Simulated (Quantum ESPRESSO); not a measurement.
Quantum ESPRESSO run on La (P1, 4 atoms in the cell): self-consistent single point.

Computed with PBE, GBRV 1.5 ultrasoft (PBE) pseudopotentials (plane waves; Quantum ESPRESSO).

```
La
1.0
    3.79631     0.00000     0.00000
   -1.89816     3.28770     0.00000
    0.00000     0.00000    12.04126
La
4
Direct
  0.00480   0.00446   0.00046
  0.99687   0.00278   0.50063
  0.33537   0.66723   0.24859
  0.66297   0.32554   0.75032
```

Reference input (self-consistent single point, DFT, PBE, plane waves, GBRV 1.5 ultrasoft (PBE) pseudopotentials): ecutwfc = 40 Ry; ecutrho = 200 Ry; occupations = smearing; smearing = methfessel-paxton; degauss = 0.0036749 Ry; potentials = {La: la_pbe_v1.uspp.F.UPF}; K_POINTS = automatic 7 7 2 0 0 0; conv_thr = 1e-10 Ry. This run's input differs from it in these lines:

```diff
@@ -16,3 +16,3 @@
  smearing = 'methfessel-paxton',
- degauss = 0.0036749,
+ degauss = 0.0073499,
 /
```

Log, with long lists cut:

```
     Self-consistent Calculation

     iteration #  1     ecut=    40.00 Ry     beta= 0.70

     Threshold (ethr) on eigenvalues was too large:
     Diagonalizing with lowered threshold

     negative rho (up, down):  2.319E-01 0.000E+00

     total energy              =    -410.27054921 Ry
     estimated scf accuracy    <       0.02576569 Ry

     iteration #  2     ecut=    40.00 Ry     beta= 0.70

     negative rho (up, down):  2.298E-01 0.000E+00

     total energy              =    -410.21675727 Ry
     estimated scf accuracy    <       0.97752376 Ry

     iteration #  3     ecut=    40.00 Ry     beta= 0.70
   [... lines left out ...]
     c_bands:  1 eigenvalues not converged
     c_bands:  1 eigenvalues not converged

     negative rho (up, down):  2.151E-01 0.000E+00

     total energy              =    -410.26803791 Ry
     estimated scf accuracy    <       0.19964074 Ry

   [... 14 blocks of this kind left out ...]

     iteration # 18     ecut=    40.00 Ry     beta= 0.70

     negative rho (up, down):  2.084E-01 0.000E+00

     total energy              =    -410.27772623 Ry
     estimated scf accuracy    <          4.2E-10 Ry

     iteration # 19     ecut=    40.00 Ry     beta= 0.70

     negative rho (up, down):  2.084E-01 0.000E+00
     End of self-consistent calculation

     the Fermi energy is    11.0827 ev

!    total energy              =    -410.27772623 Ry
     estimated scf accuracy    <          4.3E-11 Ry
     smearing contrib. (-TS)   =      -0.00035541 Ry
     internal energy E=F+TS    =    -410.27737082 Ry

     convergence has been achieved in  19 iterations

     negative rho (up, down):  2.084E-01 0.000E+00

     Forces acting on atoms (cartesian axes, Ry/au):

     atom    1 type  1   force =    -0.00031328   -0.00021011   -0.00087657
     atom    2 type  1   force =     0.00039506   -0.00007211   -0.00104191
     atom    3 type  1   force =    -0.00009342   -0.00012799    0.00208173
     atom    4 type  1   force =     0.00001164    0.00041021   -0.00016324

     Total force =     0.002591     Total SCF correction =     0.000020

     negative rho (up, down):  2.084E-01 0.000E+00
          total   stress  (Ry/bohr**3)                   (kbar)     P=       -2.08
  -0.00003618   0.00000041  -0.00000011           -5.32        0.06       -0.02
   0.00000041  -0.00004088   0.00000009            0.06       -6.01        0.01
  -0.00000011   0.00000009   0.00003458           -0.02        0.01        5.09

   JOB DONE.
```

The run converged in 19 iterations. Against the reference run the free energy stays essentially unchanged (within 1 meV/atom), the pressure hardly changes (-0.19 to -0.21 GPa) and the largest force goes from 0.058 to 0.054 eV/Å. The full log also holds: “c_bands:  2 eigenvalues not converged”.

The starting cell comes from a database of computed structures (which also holds hypothetical and non-ambient phases and stackings), without a prior relaxation at this level. Its atoms were displaced at random from the sites of space group no. 194.

Cost on one core of a shared machine: roughly 9 min.
